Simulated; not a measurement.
## A short convergence ladder for PtS2 (P3m1, 3 atoms in the cell)

```
CELL_PARAMETERS angstrom
      1.76115    -3.05040     0.00000
      1.76115     3.05040     0.00000
      0.00000     0.00000     5.01480
ATOMIC_POSITIONS crystal
  Pt 0.00000 0.00000 0.00997
  S  0.33333 0.66667 0.23000
  S  0.66667 0.33333 0.77000
```

Base method: PBE (plane waves, PAW).

Base settings: basis.ecutwfc = 420 eV; kpoints.mp_grid.grid = 8 8 5; hamiltonian.xc = pbe; hamiltonian.pseudopotentials = {kind: paw} (the program's default PAW files); scf.occupations.method = fermi_dirac; scf.occupations.width = 0.05 eV.

**The width of Fermi-Dirac smearing**

The mesh stays at the base's, so the ladder's end is converged at best in this setting alone.

Only quantities that move along the ladder and can be compared are tabulated.

| scf.occupations.width | free energy less the last step's (meV/atom) | pressure (GPa) | largest difference of a force vector from the last step's (eV/Å) |
|---|---|---|---|
| 1 eV | -611.42 | 21.87 | 1.071 |
| 0.5 eV | -88.81 | 15.02 | 0.314 |
| 0.2 eV | -3.21 | 13.48 | 0.032 |
| 0.1 eV | -0.08 | 13.40 | 0.002 |
| 0.02 eV | 0.00 | 13.40 | 0.000 |

Widest scf.occupations.width that holds the free energy within 1 meV/atom of the last step, with all finer ones: 0.1 eV; the step before is off by 3.2 meV/atom.

Widest scf.occupations.width that holds the pressure within 0.5 GPa of the last step, with all finer ones: 0.2 eV; the step before is off by 1.6 GPa.

Widest scf.occupations.width that holds the forces within 0.005 eV/Å of the last step, with all finer ones: 0.1 eV; the step before is off by 0.032 eV/Å.

On the base run: the starting cell has typed, rounded lattice constants, without a prior relaxation at this level. Its lattice was rescaled by up to half a per cent. One atom was moved a little off its site on purpose. In the base run, with a pressure of about 13 GPa the cell is away from its equilibrium volume at this level. In the base run, forces exceed 1 eV/Å. The program's pressure includes its estimate of the finite-basis (Pulay) stress.

Keys are those of the program.
